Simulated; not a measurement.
Consider S vacancy in Li2S (Fm-3m), charge state +2. Computed with PBE, PAW (plane waves to 420 eV).

96-site cell at the relaxed PBE lattice, the Γ point alone, smearing 0.01 eV, spin-restricted, no finite-size correction. Energies are static. The charge state is imposed; whether it is stable for some Fermi level was not computed. Forms of the defect that were not tried may lie lower.

One image of a converged migration path:

```yaml
crystal:
  lattice:
    - [11.41079, 0.00000, 0.00000]
    - [0.00000, 11.41079, 0.00000]
    - [0.00000, 0.00000, 11.41079]
  atoms:
    - { symbol: Li, position: [0.12128, 0.12415, 0.37444] }
    - { symbol: Li, position: [0.16918, 0.12379, 0.87598] }
    - { symbol: Li, position: [0.12514, 0.62484, 0.37365] }
    - { symbol: Li, position: [0.12141, 0.63302, 0.87250] }
    - { symbol: Li, position: [0.62455, 0.12420, 0.37424] }
    - { symbol: Li, position: [0.60988, 0.12489, 0.87361] }
    - { symbol: Li, position: [0.62209, 0.62438, 0.37401] }
    - { symbol: Li, position: [0.62424, 0.62603, 0.87531] }
    - { symbol: Li, position: [0.12261, 0.37272, 0.37036] }
    - { symbol: Li, position: [0.14310, 0.39277, 0.89568] }
    - { symbol: Li, position: [0.12372, 0.87470, 0.37783] }
    - { symbol: Li, position: [0.12132, 0.88810, 0.86354] }
    - { symbol: Li, position: [0.62383, 0.37456, 0.37672] }
    - { symbol: Li, position: [0.61778, 0.37740, 0.87475] }
    - { symbol: Li, position: [0.62356, 0.87441, 0.37180] }
    - { symbol: Li, position: [0.62065, 0.87183, 0.87382] }
    - { symbol: S, position: [0.99850, 0.00004, 0.50534] }
    - { symbol: S, position: [0.99843, 0.49814, 0.99812] }
    - { symbol: S, position: [0.99852, 0.49914, 0.49941] }
    - { symbol: S, position: [0.49838, 0.99926, 0.00090] }
    - { symbol: S, position: [0.49852, 0.99966, 0.49435] }
    - { symbol: S, position: [0.49851, 0.50374, 0.99982] }
    - { symbol: S, position: [0.49851, 0.49778, 0.50064] }
    - { symbol: Li, position: [0.12407, 0.37569, 0.12936] }
    - { symbol: Li, position: [0.14233, 0.39616, 0.60447] }
    - { symbol: Li, position: [0.13552, 0.86251, 0.13658] }
    - { symbol: Li, position: [0.12715, 0.86985, 0.62349] }
    - { symbol: Li, position: [0.61938, 0.37887, 0.12823] }
    - { symbol: Li, position: [0.62106, 0.37317, 0.62612] }
    - { symbol: Li, position: [0.62219, 0.87580, 0.12326] }
    - { symbol: Li, position: [0.61804, 0.87098, 0.62005] }
    - { symbol: Li, position: [0.12591, 0.13213, 0.11889] }
    - { symbol: Li, position: [0.13765, 0.10462, 0.61874] }
    - { symbol: Li, position: [0.12396, 0.62269, 0.12337] }
    - { symbol: Li, position: [0.12250, 0.62985, 0.62449] }
    - { symbol: Li, position: [0.62011, 0.12543, 0.12718] }
    - { symbol: Li, position: [0.61852, 0.12412, 0.62127] }
    - { symbol: Li, position: [0.62410, 0.62747, 0.12428] }
    - { symbol: Li, position: [0.62302, 0.62309, 0.62415] }
    - { symbol: S, position: [0.99844, 0.24821, 0.24768] }
    - { symbol: S, position: [0.99856, 0.04796, 0.93147] }
    - { symbol: S, position: [0.99844, 0.75033, 0.24927] }
    - { symbol: S, position: [0.99841, 0.75230, 0.74700] }
    - { symbol: S, position: [0.49844, 0.25030, 0.25334] }
    - { symbol: S, position: [0.49851, 0.25165, 0.74806] }
    - { symbol: S, position: [0.49847, 0.75044, 0.24814] }
    - { symbol: S, position: [0.49837, 0.74574, 0.74896] }
    - { symbol: Li, position: [0.37638, 0.12556, 0.12705] }
    - { symbol: Li, position: [0.37916, 0.12434, 0.62118] }
    - { symbol: Li, position: [0.37284, 0.62755, 0.12425] }
    - { symbol: Li, position: [0.37393, 0.62324, 0.62407] }
    - { symbol: Li, position: [0.87010, 0.13281, 0.12068] }
    - { symbol: Li, position: [0.86106, 0.10483, 0.62151] }
    - { symbol: Li, position: [0.87301, 0.62276, 0.12344] }
    - { symbol: Li, position: [0.87439, 0.62979, 0.62456] }
    - { symbol: Li, position: [0.37753, 0.37893, 0.12807] }
    - { symbol: Li, position: [0.37612, 0.37334, 0.62606] }
    - { symbol: Li, position: [0.37462, 0.87585, 0.12318] }
    - { symbol: Li, position: [0.37886, 0.87116, 0.61991] }
    - { symbol: Li, position: [0.87287, 0.37598, 0.12926] }
    - { symbol: Li, position: [0.85474, 0.39616, 0.60440] }
    - { symbol: Li, position: [0.86142, 0.86268, 0.13660] }
    - { symbol: Li, position: [0.86967, 0.86989, 0.62346] }
    - { symbol: S, position: [0.24458, 0.00153, 0.24748] }
    - { symbol: S, position: [0.26248, 0.99856, 0.74413] }
    - { symbol: S, position: [0.24800, 0.49975, 0.25029] }
    - { symbol: S, position: [0.24522, 0.49840, 0.75021] }
    - { symbol: S, position: [0.75222, 0.00150, 0.24776] }
    - { symbol: S, position: [0.73430, 0.99812, 0.74453] }
    - { symbol: S, position: [0.74895, 0.49974, 0.25038] }
    - { symbol: S, position: [0.75195, 0.49807, 0.75039] }
    - { symbol: Li, position: [0.37317, 0.37464, 0.37656] }
    - { symbol: Li, position: [0.37957, 0.37734, 0.87461] }
    - { symbol: Li, position: [0.37338, 0.87448, 0.37167] }
    - { symbol: Li, position: [0.37567, 0.87187, 0.87369] }
    - { symbol: Li, position: [0.87426, 0.37254, 0.37041] }
    - { symbol: Li, position: [0.85491, 0.39104, 0.89502] }
    - { symbol: Li, position: [0.87325, 0.87459, 0.37788] }
    - { symbol: Li, position: [0.87509, 0.88676, 0.86388] }
    - { symbol: Li, position: [0.37240, 0.12413, 0.37404] }
    - { symbol: Li, position: [0.38665, 0.12459, 0.87363] }
    - { symbol: Li, position: [0.37484, 0.62441, 0.37396] }
    - { symbol: Li, position: [0.37274, 0.62607, 0.87536] }
    - { symbol: Li, position: [0.87561, 0.12401, 0.37556] }
    - { symbol: Li, position: [0.82658, 0.12126, 0.87861] }
    - { symbol: Li, position: [0.87182, 0.62476, 0.37372] }
    - { symbol: Li, position: [0.87556, 0.63212, 0.87260] }
    - { symbol: S, position: [0.25803, 0.25550, 0.00099] }
    - { symbol: S, position: [0.24327, 0.24807, 0.50430] }
    - { symbol: S, position: [0.24462, 0.75332, 0.99759] }
    - { symbol: S, position: [0.24910, 0.74854, 0.49842] }
    - { symbol: S, position: [0.73875, 0.25534, 0.00135] }
    - { symbol: S, position: [0.75402, 0.24782, 0.50480] }
    - { symbol: S, position: [0.75229, 0.75325, 0.99764] }
    - { symbol: S, position: [0.74785, 0.74845, 0.49847] }
```
Cell charge +2.

Which atoms (counted from 1) feel the largest forces?


```csv
atom,element,Fx,Fy,Fz (eV/Å)
41,S,0.00,-0.32,0.95
53,Li,-0.13,0.01,-0.23
33,Li,0.12,0.00,-0.21
```
